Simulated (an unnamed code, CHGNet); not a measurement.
For AlB2-type NbAu2, the machine-learned potential CHGNet 0.3.0 (trained on PBE and PBE+U data) gives:

```
Quantity               Value
-------------------  -------
lattice constant a   4.704 Å
lattice parameter c  2.808 Å
```

Task: What does r²SCAN in the unnamed code (plane waves, PAW) give for the same quantities?

Result: 
- lattice constant a: 4.661 Å (shrinks by 0.9 %)
- lattice parameter c: 2.744 Å (falls by 2.3 %)

Changes are worked out from the printed values.

Unless a cell is named, each level is at its own relaxed cell (CHGNet 0.3.0 17.94, r²SCAN 17.21 Å³/atom).

Levels without +SOC leave out spin–orbit coupling, which shifts energies and cells of such heavy elements.

The unnamed code's density-functional and Hartree–Fock values are scalar-relativistic unless marked +SOC, with PAW data made under PBE.

The unnamed code is a program for electronic structure.
